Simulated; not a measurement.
Band offsets of SrZrO3 less SrTiO3 at a (001) junction, both in the cubic perovskite type (SrZrO3 held in this type, which need not be the stable form; untilted and non-polar, as the cell's symmetry holds it, where a distortion can lie lower; ending in P4/mmm with a mean c/a of 1.08, so no longer cubic) on the lattice of SrTiO3 strained by -2 %, plain interfaces, from a 4/4 superlattice relaxed at PBE. Every level ran on that geometry; hybrids on coarser meshes.

Levels used, each named beside its values: PBE (plane waves to 420 eV, PAW); HSE06 (plane waves to 420 eV, PAW). Geometries and values that name no level are of the first. No spin–orbit coupling; the runs are not spin-polarised; PBE gaps are too small against experiment. Its k-point mesh 6×6×1, Fermi–Dirac width 0.01 eV. HSE06 ran on meshes of its own (5×5×5, 4×4×1); its edges and gaps are taken over the mesh and over extra points off it, mostly where PBE has its edges.

```csv
level,valence offset (eV),conduction offset (eV),alignment
PBE,-0.05,–,–
"HSE06 edges, PBE line-up",(withheld),(withheld),–
HSE06,(withheld),(withheld),–
```

Question: What belongs in the gaps?

Answer: 
- HSE06 edges, PBE line-up, valence offset (eV): -0.09
- HSE06 edges, PBE line-up, conduction offset (eV): +1.44
- HSE06, valence offset (eV): -0.04
- HSE06, conduction offset (eV): +1.49

Against the last row, PBE's valence offset differs by -0.01 eV (PBE less that row).
